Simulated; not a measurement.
Consider this model of amorphous Ga24O38Zr.

```
CELL_PARAMETERS angstrom
      9.08585    -0.01621     0.03175
     -0.01621     9.59930    -0.03702
      0.03175    -0.03702     9.00561
ATOMIC_POSITIONS crystal
  Ga 0.95100 0.02228 0.38943
  Ga 0.97689 0.05356 0.02730
  Ga 0.67505 0.03094 0.20496
  Ga 0.19784 0.16513 0.46808
  Ga 0.33423 0.25097 0.75050
  Ga 0.90808 0.37416 0.95607
  Ga 0.99671 0.70966 0.90382
  Ga 0.17999 0.65543 0.21736
  Ga 0.34090 0.48549 0.48110
  Ga 0.98135 0.61022 0.51729
  Ga 0.68775 0.18475 0.86895
  Ga 0.66705 0.52497 0.45456
  Ga 0.74450 0.82343 0.57614
  Ga 0.81058 0.68963 0.20339
  Ga 0.86936 0.33966 0.32181
  Ga 0.19837 0.31268 0.14534
  Ga 0.67065 0.57165 0.82831
  Ga 0.36246 0.78086 0.83352
  Ga 0.32038 0.98686 0.12355
  Ga 0.48845 0.99301 0.62958
  Ga 0.48526 0.79236 0.32517
  Ga 0.62551 0.84729 0.94903
  Ga 0.22571 0.49380 0.89404
  Ga 0.50343 0.22930 0.36678
  O  0.73807 0.51028 0.25004
  O  0.27443 0.30725 0.94079
  O  0.78696 0.70242 0.94395
  O  0.20685 0.68674 0.90199
  O  0.02932 0.91647 0.89222
  O  0.00475 0.20941 0.40544
  O  0.50870 0.66492 0.90025
  O  0.85661 0.73830 0.40868
  O  0.69939 0.03240 0.99710
  O  0.47260 0.08517 0.21661
  O  0.88270 0.98547 0.20340
  O  0.41954 0.92754 0.95667
  O  0.87903 0.97824 0.57881
  O  0.52011 0.16403 0.76079
  O  0.14227 0.97103 0.44063
  O  0.40015 0.12983 0.51306
  O  0.53116 0.38295 0.49112
  O  0.30669 0.81485 0.22853
  O  0.63954 0.81628 0.17676
  O  0.59039 0.91114 0.45414
  O  0.29079 0.30981 0.33972
  O  0.98516 0.34424 0.14449
  O  0.00727 0.73252 0.67652
  O  0.16055 0.10586 0.11934
  O  0.16416 0.58608 0.41688
  O  0.01479 0.50398 0.86116
  O  0.17049 0.14613 0.68442
  O  0.00303 0.70255 0.12857
  O  0.86913 0.44785 0.49920
  O  0.30306 0.43908 0.68568
  O  0.47745 0.62494 0.41545
  O  0.31857 0.87630 0.66387
  O  0.70711 0.38992 0.89783
  O  0.63288 0.89624 0.74054
  O  0.69791 0.63066 0.63436
  O  0.89988 0.18832 0.89244
  O  0.70716 0.20625 0.30846
  O  0.25331 0.50399 0.11592
  Zr 0.09126 0.93834 0.66889
```

Methods: PBE, scalar-relativistic without spin-orbit coupling; r2SCAN, scalar-relativistic without spin-orbit coupling; HSE06, scalar-relativistic without spin-orbit coupling. Neutral PBE cell, which sets geometry, pressure and energy: sampling: a 2×2×2 Γ-centred mesh; Fermi-Dirac width 0.02 eV; no spin polarisation. Exact exchange is cut at the faces of this 9 Å cell, which leaves hybrid gaps a finite-size error.

Preparation: random packing, a CHGNet melt and quench, and a DFT relaxation. O atoms were pushed apart during the dynamics, to hinder bonds among them. The hot cell started wider than the set density and was brought back towards it in steps. It is the lowest in DFT energy of 2 quenches. It is a model cell: composition and starting density were chosen by hand, and all elements were melted together. No dispersion term was used. The simulated quench is rapid and tends to freeze in more defects than a deposited or slowly cooled glass has. Values belong to this one cell and scatter from quench to quench. The volume was held where the preparation left it and the shape relaxed.

Problem. Give the pressure, the energy against reference phases and the spacing of the highest filled and lowest empty levels.

Solution. 
The pressure on a 2×2×2 Γ-centred mesh is 2.06 GPa, the largest force and stress component on that mesh (the relaxation ran on the zone centre alone) comes out as 0.08 eV/Å and 2.2 GPa and the energy relative to beta Ga2O3 + monoclinic ZrO2 (lowest mix at this level among the phases computed, not always the ambient ones) is 0.138 eV/atom. The level gap on a 2×2×2 Γ-centred mesh (PBE) is 1.93 eV and the level gap at the zone centre (PBE) comes out as 1.92 eV. The level gap at the zone centre (r2SCAN) is 2.47 eV and the level gap at the zone centre (HSE06) is 3.63 eV. The distance between the nearest levels spread over more than a fifth of the atoms or a third of the atoms of their main element (six at least) (PBE, zone centre) comes out as 2.04 eV.

Problem. At PBE and the zone centre, how localised are the states just below and above the Fermi level (participation number: the atoms over which a state spreads)?

Solution. The highest filled state is spread over 3.3 atoms' worth, largest on O25, with weights by element (charge in smoothed Voronoi cells) O 0.96, Ga 0.04, Zr 0.00. The lowest empty state is spread over 56.5 atoms' worth, largest on Ga11, with weights by element (charge in smoothed Voronoi cells) O 0.54, Ga 0.45, Zr 0.01.

At PBE the levels at the filled edge of the gap are localised (band-tail or defect states).

Neighbours within Ga-Ga 2.68 Å, Ga-O 2.26 Å, Ga-Zr 3.05 Å, O-O 1.58 Å, O-Zr 2.65 Å, Zr-Zr 3.41 Å count as bonded. Two cations that share two anions don't count as bonded, nor two that share one unless they lie closer than Ga-Ga 2.61 Å, Ga-Zr 2.96 Å, Zr-Zr 3.32 Å.

Added carriers, by PBE, scalar-relativistic without spin-orbit coupling run with an electronic-structure code on the zone centre alone. Charged cells keep the cell fixed and stand in a uniform background, with no image correction, at a width of 0.01 eV; where the count is odd the moment is locked at 1 μB, unless the neutral cell bore moments. Each starts from the undistorted neutral geometry alone. PBE's self-interaction favours spread-out carriers, so it can miss traps that a hybrid finds.

Problem. What happens at PBE when the cell takes an extra electron and the atoms relax?

Solution. Relaxation lowers the charged cell by 0.01 eV. The largest moves are O60 0.02 Å, O46 0.02 Å, O34 0.02 Å, O62 0.01 Å. The level that holds the added charge spreads over 56.6 atoms' worth, most on Ga11 (weight 0.04): a carrier spread over the cell. No bond crosses its cut-off with a change of over 0.15 Å (metal-metal contacts aside). Made neutral again at that geometry, the cell lies +0.01 eV from the neutral start.

Problem. What happens at PBE when the cell takes a hole and the atoms relax?

Solution. Relaxation lowers the charged cell by 0.20 eV. The largest moves are O53 0.40 Å, Ga15 0.25 Å, Ga1 0.25 Å, O25 0.24 Å. The level that was emptied spreads over 2.3 atoms' worth, most on O25 (weight 0.56): a localised (trapped) carrier, which neighbours of that atom can share. Bonds broken: Ga15-O25. Made neutral again at that geometry, the cell lies +1.08 eV from the neutral start (a closed shell was imposed there, with levels 0.13 eV apart, so this is an upper bound).
